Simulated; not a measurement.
```
Na
1.0
    3.74059     0.00000     0.00000
   -1.87030     3.23945     0.00000
    0.00000     0.00000    24.43346
Na
8
Cartesian
  0.00000   0.00000   0.00000
  0.00000   2.15963   3.05418
  0.00000   4.31927   6.10837
  0.00000   0.00000   9.16255
  0.00000   2.15963  12.21673
  0.00000   4.31927  15.27091
  0.00000   0.00000  18.32510
  0.00000   2.15963  21.37928
```

Calculation: PBE (plane waves to 420 eV, PAW). Spin–orbit coupling is left out. Its k-point mesh 27×27×6, Fermi–Dirac width 0.1 eV.

This stack holds a planar fault. Which, and at what energy?

1 × intrinsic fault in 3C of Na (in a parent form that need not be the stable one), layers hcccccch; about 0 mJ/m² each.
